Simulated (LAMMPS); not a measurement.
MD of MoS2 (2H) at zero pressure, 672 atoms, as a crystal; each row is its own run.

Level of theory: classical MD, pair style rebomos, file MoS.rebomos; code LAMMPS.

```
T (K)  enthalpy (eV/atom)
-----  ------------------
200               -7.1429
900               -6.9637
1200              -6.8866
```

Question: Fit a straight line, y = a + b x, to these rows (x is the first column, y the second) and predict the run at x = 300.

Answer: Least squares gives a = -7.1942 and b = 0.0002562. At x = 300 the fit predicts -7.1173 eV/atom. The run itself gave -7.1168 ± 0.0002 eV/atom, so the fit is 0.5 meV/atom low.

Caution (rows 900; 1200): a run this short can hold a crystal over, or a liquid under, the potential's own melting point, which these runs don't give.
